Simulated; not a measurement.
Results of PBEsol (PAW) for Ta2O5 (within 0.1 Å of C2/m, No. 12, 7 atoms in the cell; start mp-1179062).

Run with plane-wave cutoff 520 eV, 8×8×8 k mesh, Fermi–Dirac smearing 0.01 eV, scalar-relativistic PAW data made under PBE.

Cell (relaxed at this level):

Space group C2/m (No. 12); a = 8.558 Å, b = 6.702 Å, c = 5.820 Å, α = γ = 90.00°, β = 131.30°

| atom | site | symmetry | x | y | z |
|---|---|---|---|---|---|
| Ta | 4i | m | 0.2191 | 0.0000 | 0.1194 |
| O | 2d | 2/m | 0.0000 | 0.5000 | 0.5000 |
| O | 4e | -1 | 0.2500 | 0.2500 | 0.0000 |
| O | 4i | m | 0.0903 | 0.0000 | 0.2787 |
(The calculation used a cell of 7 atoms; values per cell refer to that cell.)

Problem. Estimate the band gap, smallest direct gap on the k points sampled and direct gap at Γ that the calculation returns.

Solution. 
band gap: 3.22 eV
smallest direct gap on the k points sampled: 3.38 eV
direct gap at Γ: 3.55 eV

Spin–orbit coupling is not included.

Computing time: about 80 core-seconds (a rough figure).

A start named mp-… is a Materials Project structure, which need not be a measured phase.
